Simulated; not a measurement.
The reference is PbTiO₃ in the cubic perovskite structure (space group Pm-3m, No. 221).

```
PbTiO3
1.0
    3.93504     0.00000     0.00000
    0.00000     3.93504     0.00000
    0.00000     0.00000     3.93504
Pb Ti O
1 1 3
Cartesian
  0.00000   0.00000   0.00000
  1.96752   1.96752   1.96752
  0.00000   1.96752   1.96752
  1.96752   1.96752   0.00000
  1.96752   0.00000   1.96752
```

Cartesian axes are those of the cell as printed.

The values are results of r2SCAN, PAW, 500 eV (no SOC), not measurements.

Strains are applied to the cell and any free atomic positions relax.

One change was made to it. Results:

The pressure (mean of the normal stresses, compression positive) goes from zero to 0.69 GPa; the energy stays essentially unchanged; the band gap shrinks by 0.02 eV to 1.90 eV; the shortest interatomic distance shrinks by 0.013 bohr (3.718 bohr → 3.705 bohr).

### Question
What was done to the base?
(A) uniaxial strain ε_zz = −1.19 %
(B) uniaxial strain ε_yy = −0.35 %
(C) isotropic strain +0.43 %

### Answer
B, uniaxial strain ε_yy = −0.35 %. For comparison, the pressure in the other runs: uniaxial strain ε_zz = −1.19 % gives 2.41 GPa; isotropic strain +0.43 % gives -2.41 GPa.

Spin-orbit coupling, missing from the scalar runs, can matter with Pb. Whether these cells are dynamically stable was not tested. The final runs are not spin-polarised. Many cubic perovskites are stable only at high temperature; tilts and polar distortions were not tested. This is not the structure that PbTiO3 has at room temperature and ambient pressure.
